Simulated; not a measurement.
Band offsets of HgSe less MgTe at a (001) junction, both in the zinc blende type (MgTe held in this type, which need not be the stable form) on the lattice of MgTe, plain interfaces, from a 6/6 superlattice relaxed at PBE. Every level ran on that geometry; hybrids on coarser meshes.

Levels used, each named beside its values: PBE (plane waves to 420 eV, PAW); HSE06 (plane waves to 420 eV, PAW); HSE06 with spin-orbit coupling (plane waves to 420 eV, PAW). Geometries and values that name no level are of the first. Values not marked SOC have no spin–orbit coupling. Its k-point mesh 7×7×1, Fermi–Dirac width 0.01 eV. HSE06 ran on meshes of its own (4×4×3, 4×4×1); its edges and gaps are taken over the mesh and over extra points off it, mostly where PBE has its edges.

```json
[
 {"level": "HSE06", "valence offset (eV)": "+0.73", "conduction offset (eV)": "–", "alignment": "–"},
 {"level": "HSE06+SOC", "valence offset (eV)": "+0.54", "conduction offset (eV)": "-2.28", "alignment": "type I"}
]
```

Problem. Why is there no PBE row?

Solution. PBE closes the gap, or all but closes it, in a layer or in the superlattice, so band counts don't tell its edges and its line-up can't be trusted.
